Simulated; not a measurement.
We consider TlF (Pbcm, No. 57), described by LDA+SOC (PAW).

Numerical settings: plane-wave cutoff 520 eV, 8×6×6 k mesh (along the axes of the cell as run), Fermi–Dirac smearing 0.01 eV, PAW data made under PBE.

Cell (measured lattice):

```
CELL_PARAMETERS angstrom
      5.18300     0.00000     0.00000
      0.00000     5.48860     0.00000
      0.00000     0.00000     6.09556
ATOMIC_POSITIONS crystal
  Tl 0.25000 0.50960 0.25500
  Tl 0.75000 0.99040 0.25500
  Tl 0.25000 0.00960 0.74500
  Tl 0.75000 0.49040 0.74500
  F  0.25000 0.56280 0.85930
  F  0.75000 0.93720 0.85930
  F  0.25000 0.06280 0.14070
  F  0.75000 0.43720 0.14070
```

Q: Give the computed band gap, smallest direct gap on the k points sampled and direct gap at Γ.

A: 
* **band gap**: 2.68 eV (indirect)
* **smallest direct gap on the k points sampled**: 2.76 eV
* **direct gap at Γ**: 4.06 eV

Note: cell and atoms aren't relaxed at this level (largest force component 0.31 eV/Å, pressure -3.7 GPa).

Computed values are for the static lattice.
